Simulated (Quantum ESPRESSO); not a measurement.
Troubleshooting Quantum ESPRESSO: a failed run on SrRh₂ (Fd-3m, 6 atoms in the cell). The aim is a self-consistent single point with DFT, PBEsol, plane waves, GBRV 1.5 ultrasoft (PBESOL) pseudopotentials.

The input file:

```fortran
&control
    calculation = 'scf',
    prefix = 'pwscf',
    outdir = './work',
    pseudo_dir = './',
    tprnfor = .true.,
    tstress = .true.,
/
&system
    ibrav = 2,
    celldm(1) = 14.54144253,
    nat = 6,
    ntyp = 2,
    ecutwfc = 40,
    ecutrho = 320,
    occupations = 'smearing',
    smearing = 'fd',
    degauss = 0.0073499,
    conv_thr = 1.0d-10,
/
&electrons
/
ATOMIC_SPECIES
Rh   102.9055  rh_pbesol_v1.4.uspp.F.UPF
Sr    87.6200  sr_pbesol_v1.uspp.F.UPF
ATOMIC_POSITIONS alat
Rh   -0.62500000    0.62500000    0.62500000
Rh   -0.37500000    0.62500000    0.37500000
Rh   -0.37500000    0.37500000    0.62500000
Rh   -0.62500000    0.37500000    0.37500000
Sr    0.00000000    0.00000000    0.00000000
Sr   -0.25000000    0.25000000    0.25000000
K_POINTS automatic
10 10 10  0 0 0
```

Output (repeated stretches shortened):

```
     This program is part of the open-source Quantum ESPRESSO suite
     for quantum simulation of materials; please cite

 %%%%%%%%%%%%%%%%%%%%%%%%%%%%%%%%%%%%%%%%%%%%%%%%%%%%%%%%%%%%%%%%%%%%%%%%%%%%%%
     Error in routine  read_namelists (1):
      bad line in namelist &system: "    conv_thr = 1.0d-10," (error could be in the previous line)
 %%%%%%%%%%%%%%%%%%%%%%%%%%%%%%%%%%%%%%%%%%%%%%%%%%%%%%%%%%%%%%%%%%%%%%%%%%%%%%

     stopping ...
```

### Question
Read the log: what does the program object to, and what is the fix?

### Answer
The fault is a keyword in the wrong namelist. Each namelist knows its own keys alone. `conv_thr` belongs in `&electrons`, but stands here in `&system`. To fix it, move the line to `&electrons`. The program stopped before any SCF iteration.

An input that runs soundly differs in these lines (not the only fix; some lines may just follow from the change or write a value another way):
```diff
 &system
     ...
-    conv_thr = 1.0d-10,
 /
 &electrons
+    conv_thr = 1.0d-10,
 /
```

With that input, the run converged in 12 iterations: free energy E − TS -11222.7019 eV; Fermi level (on the code's own zero) 14.68 eV; pressure -4.08 GPa (DFT, PBEsol, plane waves, GBRV 1.5 ultrasoft (PBESOL) pseudopotentials).

On the sound input: the starting cell comes from a database of published, mostly measured structures (it also holds non-ambient and calculated ones), without a prior relaxation at this level. Spin polarisation is off. With a pressure of about -4 GPa the cell is away from its equilibrium volume at this level.
